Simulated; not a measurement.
We look at the energy of configuration A over configuration B. The value is E(A) − E(B).

Cell A: a slab of SiC (3C, zinc blende, F-43m) cut along (111), 89 atoms, hexagonal cell of 9.29 Å (74.8 Å²), symmetry P3m1 within 0.02 Å, 10.8 Å thick under 16 Å of vacuum, in-plane vectors held at the crystal's; planes from bottom to top: H9 | C9 | Si9 | C9 | Si9 | C9 | Si9 | C9 | Si9 | H8, its two faces unlike (dipole correction applied); added, foreign or displaced atoms, above the top plane and below the bottom plane: nine times H bound to 1 C at 1.11 Å; eight times H bound to 1 Si at 1.50 Å; spin state with PBE: net moment 1.0 μB a cell, k-point mesh 3×3×1.
```yaml
crystal:
  lattice:
    - [9.29080, 0.00000, 0.00000]
    - [-4.64540, 8.04607, 0.00000]
    - [0.00000, 0.00000, 26.81978]
  atoms:
    - { symbol: H, position: [0.00002, 0.00003, 0.29945] }
    - { symbol: C, position: [0.00000, 0.00001, 0.34069] }
    - { symbol: Si, position: [0.11111, 0.22222, 0.36290] }
    - { symbol: C, position: [0.11111, 0.22222, 0.43359] }
    - { symbol: Si, position: [0.22225, 0.11108, 0.45715] }
    - { symbol: C, position: [0.22224, 0.11109, 0.52790] }
    - { symbol: Si, position: [0.99998, 0.99995, 0.55127] }
    - { symbol: C, position: [0.99935, 0.99869, 0.62209] }
    - { symbol: Si, position: [0.11111, 0.22222, 0.64356] }
    - { symbol: H, position: [0.00002, 0.33332, 0.29945] }
    - { symbol: C, position: [0.00000, 0.33333, 0.34069] }
    - { symbol: Si, position: [0.11114, 0.55559, 0.36288] }
    - { symbol: C, position: [0.11114, 0.55559, 0.43356] }
    - { symbol: Si, position: [0.22225, 0.44450, 0.45715] }
    - { symbol: C, position: [0.22224, 0.44449, 0.52790] }
    - { symbol: Si, position: [0.99998, 0.33336, 0.55127] }
    - { symbol: C, position: [0.99935, 0.33399, 0.62209] }
    - { symbol: Si, position: [0.11115, 0.55583, 0.64540] }
    - { symbol: H, position: [0.11096, 0.55541, 0.70133] }
    - { symbol: H, position: [0.00039, 0.66686, 0.29937] }
    - { symbol: C, position: [0.00008, 0.66671, 0.34061] }
    - { symbol: Si, position: [0.11114, 0.88889, 0.36288] }
    - { symbol: C, position: [0.11114, 0.88888, 0.43356] }
    - { symbol: Si, position: [0.22224, 0.77779, 0.45720] }
    - { symbol: C, position: [0.22225, 0.77779, 0.52792] }
    - { symbol: Si, position: [0.00001, 0.66667, 0.55142] }
    - { symbol: C, position: [0.00001, 0.66667, 0.62217] }
    - { symbol: Si, position: [0.11115, 0.88865, 0.64540] }
    - { symbol: H, position: [0.11096, 0.88888, 0.70133] }
    - { symbol: H, position: [0.33339, 0.99995, 0.29943] }
    - { symbol: C, position: [0.33335, 0.99999, 0.34067] }
    - { symbol: Si, position: [0.44445, 0.22219, 0.36288] }
    - { symbol: C, position: [0.44445, 0.22219, 0.43356] }
    - { symbol: Si, position: [0.55555, 0.11109, 0.45720] }
    - { symbol: C, position: [0.55554, 0.11108, 0.52792] }
    - { symbol: Si, position: [0.33335, 0.99998, 0.55150] }
    - { symbol: C, position: [0.33329, 0.00004, 0.62226] }
    - { symbol: Si, position: [0.44468, 0.22219, 0.64540] }
    - { symbol: H, position: [0.44445, 0.22237, 0.70133] }
    - { symbol: H, position: [0.33330, 0.33332, 0.29945] }
    - { symbol: C, position: [0.33333, 0.33333, 0.34069] }
    - { symbol: Si, position: [0.44445, 0.55559, 0.36288] }
    - { symbol: C, position: [0.44445, 0.55559, 0.43356] }
    - { symbol: Si, position: [0.55569, 0.44451, 0.45707] }
    - { symbol: C, position: [0.55579, 0.44456, 0.52775] }
    - { symbol: Si, position: [0.33338, 0.33336, 0.55127] }
    - { symbol: C, position: [0.33464, 0.33399, 0.62209] }
    - { symbol: Si, position: [0.44468, 0.55583, 0.64540] }
    - { symbol: H, position: [0.44445, 0.55541, 0.70133] }
    - { symbol: H, position: [0.33339, 0.66677, 0.29943] }
    - { symbol: C, position: [0.33335, 0.66669, 0.34067] }
    - { symbol: Si, position: [0.44444, 0.88889, 0.36291] }
    - { symbol: C, position: [0.44444, 0.88889, 0.43358] }
    - { symbol: Si, position: [0.55555, 0.77779, 0.45720] }
    - { symbol: C, position: [0.55554, 0.77779, 0.52792] }
    - { symbol: Si, position: [0.33335, 0.66670, 0.55150] }
    - { symbol: C, position: [0.33329, 0.66658, 0.62226] }
    - { symbol: Si, position: [0.44444, 0.88889, 0.64530] }
    - { symbol: H, position: [0.44444, 0.88889, 0.70125] }
    - { symbol: H, position: [0.66656, 0.99995, 0.29943] }
    - { symbol: C, position: [0.66664, 0.99999, 0.34067] }
    - { symbol: Si, position: [0.77775, 0.22219, 0.36288] }
    - { symbol: C, position: [0.77774, 0.22219, 0.43356] }
    - { symbol: Si, position: [0.88883, 0.11108, 0.45715] }
    - { symbol: C, position: [0.88885, 0.11109, 0.52790] }
    - { symbol: Si, position: [0.66663, 0.99998, 0.55150] }
    - { symbol: C, position: [0.66675, 0.00004, 0.62226] }
    - { symbol: Si, position: [0.77751, 0.22219, 0.64540] }
    - { symbol: H, position: [0.77793, 0.22237, 0.70133] }
    - { symbol: H, position: [0.66647, 0.33294, 0.29937] }
    - { symbol: C, position: [0.66663, 0.33326, 0.34061] }
    - { symbol: Si, position: [0.77778, 0.55556, 0.36275] }
    - { symbol: C, position: [0.77778, 0.55556, 0.43338] }
    - { symbol: Si, position: [0.88882, 0.44451, 0.45707] }
    - { symbol: C, position: [0.88877, 0.44456, 0.52775] }
    - { symbol: Si, position: [0.66666, 0.33332, 0.55142] }
    - { symbol: C, position: [0.66666, 0.33333, 0.62217] }
    - { symbol: Si, position: [0.77778, 0.55556, 0.64528] }
    - { symbol: H, position: [0.77778, 0.55556, 0.70122] }
    - { symbol: H, position: [0.66647, 0.66686, 0.29937] }
    - { symbol: C, position: [0.66663, 0.66671, 0.34061] }
    - { symbol: Si, position: [0.77775, 0.88889, 0.36288] }
    - { symbol: C, position: [0.77774, 0.88888, 0.43356] }
    - { symbol: Si, position: [0.88882, 0.77764, 0.45707] }
    - { symbol: C, position: [0.88877, 0.77754, 0.52775] }
    - { symbol: Si, position: [0.66666, 0.66667, 0.55142] }
    - { symbol: C, position: [0.66666, 0.66667, 0.62217] }
    - { symbol: Si, position: [0.77751, 0.88865, 0.64540] }
    - { symbol: H, position: [0.77793, 0.88888, 0.70133] }
```

Cell B: a slab of composition C36H17Si36 built on SiC (3C, zinc blende, F-43m) (111), with all its Si and C atoms on zinc blende sites, stacked upside down relative to cell A, 89 atoms, hexagonal cell of 9.29 Å (74.8 Å²), symmetry P3m1 within 0.02 Å, 10.8 Å thick under 16 Å of vacuum, in-plane vectors held at the crystal's; planes from bottom to top: H9 | Si9 | C9 | Si9 | C9 | Si9 | C9 | Si9C9 | H8, its two faces unlike (dipole correction applied); foreign atoms: nine times H bound to 1 Si at 1.50 Å; eight times H bound to 1 C at 1.11 Å; spin state with PBE: net moment 1.0 μB a cell, k-point mesh 3×3×1.
```xyz
89
Lattice="9.2908 0.0000 0.0000 -4.6454 8.0461 0.0000 0.0000 0.0000 26.8198" Properties=species:S:1:pos:R:3 pbc="T T T"
H      0.0000     0.0007     8.0157
Si     0.0000     0.0000     9.5163
C      0.0000     1.7880    10.1350
Si     0.0000     1.7880    12.0322
C      1.5489     0.8938    12.6628
Si     1.5490     0.8937    14.5606
C      0.0000    -0.0068    15.1825
Si     0.0000    -0.0095    17.0951
C      0.0000     1.7880    17.5209
H     -1.5479     2.6817     8.0157
Si    -1.5485     2.6820     9.5163
C     -1.5485     4.4704    10.1343
Si    -1.5486     4.4705    12.0312
C      0.0000     3.5765    12.6628
Si     0.0000     3.5766    14.5606
C     -1.5544     2.6854    15.1825
Si    -1.5567     2.6868    17.0951
C     -1.5492     4.4727    17.6888
H     -1.5505     4.4728    18.7945
H     -3.0947     5.3653     8.0135
Si    -3.0964     5.3644     9.5141
C     -3.0967     7.1519    10.1343
Si    -3.0966     7.1517    12.0312
C     -1.5485     6.2580    12.6645
Si    -1.5485     6.2580    14.5614
C     -3.0973     5.3639    15.1934
Si    -3.0972     5.3639    17.0897
C     -3.0950     7.1501    17.6888
H     -3.0955     7.1489    18.7945
H      3.0982    -0.0007     8.0156
Si     3.0972    -0.0002     9.5162
C      3.0972     1.7879    10.1343
Si     3.0974     1.7879    12.0312
C      4.6454     0.8940    12.6645
Si     4.6454     0.8941    14.5614
C      3.0966     0.0002    15.1950
Si     3.0965     0.0003    17.0912
C      3.0996     1.7873    17.6888
H      3.1004     1.7884    18.7945
H      1.5479     2.6817     8.0157
Si     1.5485     2.6820     9.5163
C      1.5485     4.4704    10.1343
Si     1.5486     4.4705    12.0312
C      3.0981     3.5767    12.6602
Si     3.1013     3.5786    14.5567
C      1.5544     2.6854    15.1825
Si     1.5567     2.6868    17.0951
C      1.5492     4.4727    17.6888
H      1.5505     4.4728    18.7945
H      0.0000     5.3655     8.0156
Si     0.0000     5.3644     9.5162
C      0.0000     7.1521    10.1358
Si     0.0000     7.1521    12.0327
C      1.5485     6.2580    12.6645
Si     1.5485     6.2580    14.5614
C      0.0000     5.3637    15.1950
Si     0.0000     5.3635    17.0912
C      0.0000     7.1521    17.6857
H      0.0000     7.1521    18.7920
H      6.1926    -0.0007     8.0156
Si     6.1936    -0.0002     9.5162
C      6.1936     1.7879    10.1343
Si     6.1934     1.7879    12.0312
C      7.7419     0.8938    12.6628
Si     7.7418     0.8937    14.5606
C      6.1942     0.0002    15.1950
Si     6.1943     0.0003    17.0912
C      6.1912     1.7873    17.6888
H      6.1904     1.7884    18.7945
H      4.6454     2.6795     8.0135
Si     4.6454     2.6814     9.5141
C      4.6454     4.4700    10.1309
Si     4.6454     4.4700    12.0270
C      6.1927     3.5767    12.6602
Si     6.1894     3.5786    14.5567
C      4.6454     2.6824    15.1934
Si     4.6454     2.6824    17.0897
C      4.6454     4.4700    17.6844
H      4.6454     4.4700    18.7905
H      3.0947     5.3653     8.0135
Si     3.0964     5.3644     9.5141
C      3.0967     7.1519    10.1343
Si     3.0966     7.1517    12.0312
C      4.6454     6.2567    12.6602
Si     4.6454     6.2530    14.5567
C      3.0973     5.3639    15.1934
Si     3.0972     5.3639    17.0897
C      3.0950     7.1501    17.6888
H      3.0955     7.1489    18.7945
```

All numbers come from an electronic-structure code, plane waves with PAW, the program's default PAW set, cutoff 420 eV, 500 eV for r2SCAN. The structures are at rest with PBE, within the held lattices; other levels are single points on them. HSE06 runs on coarser k-point meshes, mended by the PBE difference between the two meshes. Neutral cells; Fermi-Dirac smearing of at most 0.05 eV in the solids, energies taken to zero width. The lattices are those relaxed with PBE or held as stated, so at other levels the solids can be strained, which adds to the spread. Larger cells are relaxed from a start prepared with the learned potential CHGNet, on a coarser mesh till forces fall under 0.03 eV/Å, which some starts already meet. A dispersion term (D3(BJ), or D4 for r2SCAN) was computed beside these levels and is taken off wherever the name lacks it. The PAW files were made for PBE and serve at the other functionals too. Space groups of crystals are read within 0.01 Å. No zero-point or thermal terms. Cells are local rest points, mostly with their start's symmetry. Spin states are those reached from the starting moments, not proven ground states. Values are for these cell sizes. Cell A has symmetry P3m1 within 0.02 Å and got no random move, so less symmetric positions, which may lie lower, weren't tried. Cell B has symmetry P3m1 within 0.02 Å and got no random move, so less symmetric positions, which may lie lower, weren't tried.

Question: Estimate the value that HSE06 returns for this input.

Answer: -0.56 eV for A less B, so A lies lower.

Question: List the value at the remaining levels and say how far they part.

Answer: 
```
Functional  value (eV)  less HSE06
----------  ----------  ----------
PBE              -0.58       -0.02
r2SCAN           -0.47        0.09
```

The levels shown span 0.11 eV, from PBE (-0.58) to r2SCAN (-0.47).
